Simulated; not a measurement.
CsCl-type RuAl, treated with LC-ωPBE (PAW).

Input:

Input:
```yaml
crystal:
  lattice:
    - [2.9812300794, 0.0, 0.0]
    - [0.0, 2.9812300794, 0.0]
    - [0.0, 0.0, 2.9812300794]
  atoms:
    - { symbol: Al, position: [0.5, 0.5, 0.5] }
    - { symbol: Ru, position: [0.0, 0.0, 0.0] }
basis:
  ecutwfc: 460
  ecutrho_ratio: 4
  xc_grid: 2
kpoints:
  mp_grid: { grid: [10, 10, 10] }
hamiltonian:
  xc: lc_wpbe
  dispersion: none
  pseudopotentials: { kind: paw }
scf:
  occupations: { method: fermi_dirac, width: 0.05 }
  convergence: { dr2_threshold: 0.0000000002 }
output:
  forces: true
  stress: true
  eigenvalues: true
```

**Question.** How many irreducible k-points, plane waves at Γ does the program set up, and what pressure does the run end with?

**Answer.** 56 irreducible k-points, 619 plane waves at Γ; P = -8.63 GPa, so the cell is stretched on average and its volume would shrink at this level.

From the output:

```
WARN output.stress: scf.exx.energy_threshold = 1e-6 eV is looser than the 2e-8 eV advised for a stress under a hybrid functional (1e-8 eV for each atom of the …
Crystal: 2 atoms, lattice volume = 26.496 Å³
Basis set: ecut = 460 eV, 619 PW (Γ), exchange–correlation on 48×48×48 points (8 copies of the dense FFT grid, shifted against one another)
Bands: 14, of which v1, the nominal top of the filled ones, is band 10 counted from 1 (9 counted from 0)
Symmetry: 48 space group operations
Space group: Pm-3m (ITA 221), of the structure as read, at distance tolerance 3.0e-5 Å
k-points: 56 of 1000
SCF iter   1: F=—  HF=-6417.471429 eV  |F-HF|=—  |Δ(HF+E_count)|=         —  Δρ=3.91e-3  dr2=5.00e-3
SCF iter   2: F=—  HF=-6417.470957 eV  |F-HF|=—  |Δ(HF+E_count)|=   4.71e-4  Δρ=2.41e-3  dr2=2.14e-3
  ...
SCF 1 converged in 7 iterations: F = -6417.470541 eV  dr2 = 2.15e-12
Crystal: 2 atoms, lattice volume = 26.496 Å³
Initial density: handed on by an earlier stage of this run
Functional: x = pbe(κ = 0.804, μ = 0.2195149727645171) + 1 (exact − pbe) at long range (ω = 0.7558904498503081 Å⁻¹), c = pbe(β = 0.06672455060314922)
SCF 2 converged in 7 iterations: F = -6415.455894 eV  dr2 = 3.33e-11
Crystal: 2 atoms, lattice volume = 26.496 Å³
SCF 3 converged in 6 iterations: F = -6415.519862 eV  dr2 = 1.99e-10
Crystal: 2 atoms, lattice volume = 26.496 Å³
SCF 4 converged in 6 iterations: F = -6415.549551 eV  dr2 = 1.62e-10
Crystal: 2 atoms, lattice volume = 26.496 Å³
SCF 5 converged in 6 iterations: F = -6415.585257 eV  dr2 = 2.29e-11
Crystal: 2 atoms, lattice volume = 26.496 Å³
Crystal: 2 atoms, lattice volume = 26.496 Å³
SCF 7 converged in 11 iterations: F = -6415.588941 eV  dr2 = 1.87e-10
Crystal: 2 atoms, lattice volume = 26.496 Å³
SCF iter   1: F=—  HF=-6415.588941 eV  |F-HF|=—  |Δ(HF+E_count)|=         —  Δρ=1.35e-6  dr2=5.29e-10
SCF iter   2: F=-6415.588941 eV  HF=-6415.588941 eV  |F-HF|=1.73e-11  |Δ(HF+E_count)|=  7.37e-11  Δρ=4.06e-7  dr2=4.64e-11
SCF 8 converged in 2 iterations: F = -6415.588941 eV  dr2 = 4.64e-11
Free energy (F): -6415.588941 eV
Internal energy: -6415.588383 eV  (E = F + TS)
E sigma→0 (E₀):  -6415.588662 eV
Fermi energy:    14.529768 eV
--- Forces (eV/Å), atoms counted from 1 ---
  atom   1  Al     0.00000000     0.00000000    -0.00000000
  atom   2  Ru    -0.00000000     0.00000000     0.00000000
--- Stress (GPa, compression-positive) ---
       -8.631015       0.000000       0.000000
        0.000000      -8.631015       0.000000
        0.000000      -0.000000      -8.631015
  P = ⅓ Tr σ = -8.6310 GPa (-86.310 kbar)
```

The cell is one volume of an energy–volume scan, off the minimum.

The PAW data were made under PBE. RuAl is a metal, and LC-ωPBE, with its full, unscreened exact exchange at long range, isn't meant for metals.

Note: the run has no spin polarisation, so it can have missed a magnetic state. Note: the run warned that the count of filled bands differs between k points.

The program is a first-principles code.
